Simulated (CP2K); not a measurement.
Checking a run of CP2K on GaP (P1, 2 atoms in the cell). The aim is a self-consistent single point with DFT PBE, GPW, DZVP-MOLOPT-SR-GTH basis, GTH-PBE potentials (GTH_POTENTIALS).

Cell that was meant: a = 3.8549 Å, b = 3.8549 Å, c = 3.8549 Å, α = 60.00°, β = 60.00°, γ = 60.00°.

Part of the input:

```
    &END MGRID
    &SCF
      SCF_GUESS ATOMIC
      EPS_SCF 0.1
      MAX_SCF 100
      ADDED_MOS 4
      &DIAGONALIZATION
```

Log, with long lists cut:

```
 GLOBAL| Method name                                                        CP2K
   [... lines left out ...]
                        No outer SCF

 Extrapolation method: initial_guess

 Number of electrons:                                                         18
 Number of occupied orbitals:                                                  9
 Number of molecular orbitals:                                                13

 Number of orbital functions:                                                 38
 Number of independent orbital functions:                                     38
 SCF WAVEFUNCTION OPTIMIZATION

  Step     Update method      Time    Convergence         Total energy    Change
     1 NoMix/Diag. 0.30E+00      -     1.38275231       -81.3146113105 -8.13E+01
     2 Broy./Diag. 0.30E+00      -     0.03203892       -81.1208990696  1.94E-01
  *** SCF run converged in     2 steps ***

  Overlap energy of the core charge distribution:               0.00000000052743
  Self energy of the core charge distribution:               -113.69477796600728
  Core Hamiltonian energy:                                     32.87846050205604
  Hartree energy:                                              11.56694993978457
  Exchange-correlation energy:                                -11.87153154592230

  Total energy:                                               -81.12089906956155

 ENERGY| Total FORCE_EVAL ( QS ) energy [hartree]            -81.203111968103258

 FORCES| Atomic forces [hartree/bohr]
 FORCES|   Atom     x               y               z               |f|
   [... lines left out ...]
 STRESS|                        x                   y                   z
 STRESS|      x        3.61609361152E+04  -7.62931349303E+03  -5.35215403481E+03
 STRESS|      y       -7.62931349303E+03   2.09637087621E+04   4.90834332051E+03
 STRESS|      z       -5.35215403481E+03   4.90834332051E+03   1.48847340387E+04
 STRESS| 1/3 Trace                                             2.40031263053E+04
```

Task: Is this run sound? If not, what is wrong?

Result: The run is not sound. The fault is a convergence threshold that is too loose. A loop that stops early leaves an energy error of second order in the density error, but errors of first order in forces and stress. To fix it, tighten the threshold. The run converged in 2 iterations without an error; against the sound input the free energy rises by 74.8 meV/atom, the pressure goes from 3.03 to 2.40 GPa, the largest force goes from 0.585 to 0.568 eV/Å and the gap on the mesh goes from 1.702 to 1.964 eV.

The sound input it was made from differs as follows (other fixes are possible):
```diff
-      EPS_SCF 0.1
+      EPS_SCF 1E-6
```

With that input, the run converged in 14 iterations: free energy E − TS -2209.7989 eV; top of the valence band (on the code's own zero) 4.63 eV; gap on the k-point mesh 1.70 eV; pressure 3.03 GPa; largest force (vector length) 0.585 eV/Å (DFT PBE, GPW, DZVP-MOLOPT-SR-GTH basis, GTH-PBE potentials (GTH_POTENTIALS)).

On the sound input: the starting cell comes from a database of computed structures (which also holds hypothetical and non-ambient phases and stackings), without a prior relaxation at this level. Its atoms were displaced at random from the sites of space group no. 216. Values carry the incompleteness of an atom-centred basis. The forces on the two atoms should cancel but leave a net 0.0018 hartree/bohr in both runs, more than the change in the largest force, so that force is only rough. With a pressure of about 3 GPa the cell is away from its equilibrium volume at this level.
